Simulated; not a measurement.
**Al under a change: biaxial strain −1.71 %, plane normal [111], relaxed out of plane**

Consider Al in the fcc (Cu type) structure (space group Fm-3m, No. 225; a = 4.040 Å). Axes: x, y, z lie along the cube axes.

The change: compressive biaxial strain of 1.71 % in the plane normal to [111], as in epitaxy on a mismatched substrate; the out-of-plane cell vector and the atoms relax.

The values are results of plane-wave PAW DFT at the PBE level (unnamed code 420 eV), scalar-relativistic without spin-orbit coupling, not measurements. k-mesh 20×20×20 (Γ-centred); smearing 0.05 eV (Fermi–Dirac).

The volume per atom drops by 0.29 Å³ to 16.20 Å³ and the space group goes from Fm-3m (No. 225) to R-3m (No. 166). The energy increases by 4.1 meV/atom and the band gap remains zero. The out-of-plane strain amounts to +1.67 % (rough) and the mean in-plane stress (compression positive) amounts to +2.4 GPa (rough).

Final structure (turned so that z lies along the plane normal):

```
Al
1.0
    2.80819     0.00000     0.00000
    1.40410     2.43197     0.00000
    1.40410    -0.81066     2.37168
Al
1
Direct
  0.00000   0.00000   0.00000
```

Without a gap, meshes like the base's 20×20×20 leave anisotropic stresses uncertain by several tenths of a GPa, and small strain energies with them. No phonon test of stability was made.
